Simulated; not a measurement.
## Pd: response to strain

Start from Pd in the fcc (Cu type) structure (space group Fm-3m, No. 225; a = 3.8757 Å). Axes: x, y, z lie along the cube axes.

Strains are applied to the cell and any free atomic positions relax; under biaxial strain the out-of-plane vector relaxes too; under stress the whole cell relaxes.

The values are results of PBEsol (PAW; 420 eV plane waves; no SOC), not measurements.

Notes on the quantities. energy relative to the base: free energy F; pressure: mean of the normal stresses, compression positive.

```json
[
 {"variant": "base", "volume per atom": "14.55 Å³", "energy relative to the base": "0 meV/atom", "pressure": "0.0 GPa", "space group": "Fm-3m (No. 225)"},
 {"variant": "biaxial strain +2.47 %, plane normal [001], relaxed out of plane", "volume per atom": "14.70 Å³", "energy relative to the base": "+6.9 meV/atom", "pressure": "[?]", "space group": "I4/mmm (No. 139)"},
 {"variant": "biaxial strain −0.80 %, plane normal [110], relaxed out of plane", "volume per atom": "14.46 Å³", "energy relative to the base": "+1.6 meV/atom", "pressure": "1.4 GPa", "space group": "Immm (No. 71)"},
 {"variant": "biaxial strain +4.20 %, plane normal [110], relaxed out of plane", "volume per atom": "15.28 Å³", "energy relative to the base": "+45 meV/atom", "pressure": "-7.7 GPa", "space group": "Immm (No. 71)"},
 {"variant": "biaxial strain +2.31 %, plane normal [111], relaxed out of plane", "volume per atom": "14.90 Å³", "energy relative to the base": "+14 meV/atom", "pressure": "-4.1 GPa", "space group": "R-3m (No. 166)"},
 {"variant": "uniaxial strain ε_yy = +0.81 %", "volume per atom": "14.67 Å³", "energy relative to the base": "+0.7 meV/atom", "pressure": "-1.6 GPa", "space group": "I4/mmm (No. 139)"},
 {"variant": "uniaxial strain ε_yy = +1.16 %", "volume per atom": "14.72 Å³", "energy relative to the base": "+1.5 meV/atom", "pressure": "-2.3 GPa", "space group": "I4/mmm (No. 139)"},
 {"variant": "uniaxial stress, 2 GPa compression along x", "volume per atom": "14.51 Å³", "energy relative to the base": "[?]", "pressure": "–", "space group": "I4/mmm (No. 139)"},
 {"variant": "tensor shear ε_yz = −0.60 %", "volume per atom": "14.55 Å³", "energy relative to the base": "+0.5 meV/atom", "pressure": "0.0 GPa", "space group": "Immm (No. 71)"},
 {"variant": "tensor shear ε_yz = −0.96 %", "volume per atom": "14.55 Å³", "energy relative to the base": "+1.3 meV/atom", "pressure": "0.1 GPa", "space group": "Immm (No. 71)"}
]
```

What belongs in the blanks?


- biaxial strain +2.47 %, plane normal [001], relaxed out of plane, pressure: -1.8 GPa
- uniaxial stress, 2 GPa compression along x, energy relative to the base: +2.5 meV/atom

A biaxial case was relaxed in a doubled cell and then solved in the primitive one. Without a gap, meshes like the base's 21×21×21 leave anisotropic stresses uncertain by several tenths of a GPa, and small strain energies with them. Stability under load was not tested beyond the relaxation. The final runs are not spin-polarised. Pd lies near a magnetic instability that expansion can trigger; it was not tested.
